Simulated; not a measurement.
Abridged output:

```
Relaxation: its limit of steps is 60 (relax.max_steps)
Pseudopotential: Pb, paw, valence charge 14
Pseudopotential: I, paw, valence charge 17
Crystal: 3 atoms, lattice volume = 65.761 Å³
Basis set: ecut = 500 eV, 1663 PW (Γ), exchange–correlation on 96×96×216 points (64 copies of the dense FFT grid, shifted against one another)
Bands: 29, of which v1, the nominal top of the filled ones, is band 24 counted from 1 (23 counted from 0)
Symmetry: 12 space group operations
k-points: 40 of 320
Functional: x = r2scan, c = r2scan + rvv10(b = 11.95, C = 0.0093); τ floored in thin density (d = 2e-4 eV/Å³)
SCF iter   1: F=—  HF=-26966.286494 eV  |F-HF|=—  |Δ(HF+E_count)|=         —  Δρ=6.32e-3  dr2=4.14e-2  dr2_τ=1.11e-2  ethr=1.77e-3  ⟨swp⟩=8.7  Hψ=6151  notcnv=0
SCF iter   2: F=—  HF=-26966.397938 eV  |F-HF|=—  |Δ(HF+E_count)|=   1.11e-1  Δρ=4.49e-3  dr2=4.06e-2  dr2_τ=1.39e-4  ethr=8.63e-5  ⟨swp⟩=2.5  Hψ=2206  notcnv=0  defer=17
SCF 1 converged in 7 iterations: F = -26966.394914 eV  dr2 = 7.28e-8
relax step   1: F+E_penalty+E_count = -26966.39491430 eV  Δ(F+E_penalty+E_count) = +0.000e0 eV  max|allowed force component| = 5.995e-3 eV/Å  Δτ_max = 0.0000 Å  P = +44.989 GPa  Ω = 65.761 Å³  (7 SCF iters, dr2 threshold 1.00e-7 eV, accepted)
[... steps on the carried basis left out ...]
relax step  11: F+E_penalty+E_count = -26964.77575412 eV  Δ(F+E_penalty+E_count) = +1.334e-6 eV  max|allowed force component| = 7.060e-5 eV/Å  Δτ_max = 0.0000 Å  P = +60.001 GPa  Ω = 60.756 Å³  stress off target by 2.61e-3 GPa  SCF on the basis re-selected at this cell (its energy is not comparable with the rows above)  (5 SCF iters)
SCF converged after 5 iterations
Free energy (F): -26964.775754 eV
Internal energy: -26964.764040 eV  (E = F + TS)
E sigma→0 (E₀):  -26964.769897 eV
Entropy (-TS):   -0.011714 eV (-3.905 meV/atom)
Fermi energy:    18.311259 eV
--- Forces (eV/Å), atoms counted from 1 ---
  atom   1  Pb     0.00000000     0.00000000     0.00000000
  atom   2  I     -0.00000000     0.00000000    -0.00007060
  atom   3  I     -0.00000000    -0.00000000     0.00007060
--- Stress (GPa, compression-positive) ---
       59.999847      -0.000000       0.000000
       -0.000000      59.999847      -0.000000
        0.000000      -0.000000      60.002609
  P = ⅓ Tr σ = 60.0008 GPa (600.008 kbar)
--- Relaxed structure (9 steps of the walk, 8 accepted, 2 SCFs on fresh bases) ---
  cell:  # Å, volume = 60.7560 Å³
    - [3.1531425562048163, 2.7685334447595816e-11, -1.5374799649017676e-17]
    - [-1.5765712781263843, 2.730701555413331, 7.687399824508835e-18]
    - [-3.285003265407237e-17, -2.8842076679207472e-28, 7.056206204860519]
  atoms:
    - { symbol: Pb, position: [-2.283591688598957e-36, -8.267141304889789e-35, 8.231481221941161e-20] }
    - { symbol: I, position: [0.33333333333333326, 0.6666666666666666, 0.32873691459438126] }
    - { symbol: I, position: [0.6666666666666666, 0.33333333333333326, 0.6712630854056186] }
```

**Question.** What was computed, and what are the main results?

**Answer.** PbI2, 3 atoms in the cell, with DFT with r2SCAN+rVV10, PAW potentials and a 500 eV plane-wave cutoff, without spin-orbit coupling, from a series relaxed to a target (pressure 60 GPa). The last SCF converged to F = -26964.775754 eV, or -8988.2586 eV per atom, at a pressure of 60.00 GPa. The total energy compares only with runs of the same code, potentials and settings.

A case with no gap was solved on a k-mesh chosen for an insulator, which is coarse for it. From pressure 60 GPa on, the axis ratios lie over 15 % from the base's, so the cell there is far from its starting form. Load acts through the strain it causes; cell and atoms are relaxed under it. Stability against distortions was not tested. No other phases were tried under pressure. The final runs are not spin-polarised. The cell was made from PbI$_{2}$ in the CdI2 type structure (space group P-3m1, No. 164) by this change: pressure 60 GPa.

Keys are those of the program.
